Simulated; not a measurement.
**Thermal expansion of InP in the zinc blende structure**

Method: the quasi-harmonic free energy, DFT at the PBEsol level; phonon mesh 5×5×5, k mesh 10×10×10. Dynamical quadrupoles are not included in the interpolation of the phonons between the solved wave vectors.

```tsv
T (K)	α_L (10⁻⁶/K)	C_P (J/mol/K)	bulk modulus B_T (GPa)	γ
100	1.0	27.1	65.5	0.22
200	3.7	40.7	64.7	0.55
300	4.8	45.4	63.8	0.63
400	5.4	47.4	62.9	0.66
500	5.7	48.4	61.9	0.68
600	6.0	49.0	61.0	0.69
700	6.2	49.4	60.0	0.70
800	6.4	49.7	59.1	0.71
900	6.6	50.0	58.2	0.72
1000	6.7	50.2	57.2	0.73
```

```json
{
 "conventional lattice constants at 300 K": "a = 5.890 Å",
 "entropy at 300 K": "65.0 J/(mol K)",
 "adiabatic bulk modulus at 300 K": "64.0 GPa",
 "bulk_modulus_without_vibrations": "66.8 GPa",
 "zero_point_volume_expansion": "0.40 %"
}
```

Computed at 300 K against measurement: Grüneisen parameter 0.63 computed, 0.60 measured (+5 %; Cormac Toher, Corey Oses, Jose J. Plata et al., Physical Review Materials (2017), arXiv:1611.05714); lattice constant a 5.890 computed, 5.869 measured Å (+0.4 %; M J Lucero, T M Henderson, G E Scuseria, Journal of Physics Condensed Matter (2012), arXiv:1111.4515). The source of the Grüneisen parameter states no temperature.  

The crystal is held in this phase throughout; melting and phase transitions are not modelled.

The PAW data sets were generated under PBE and serve the other functionals too.
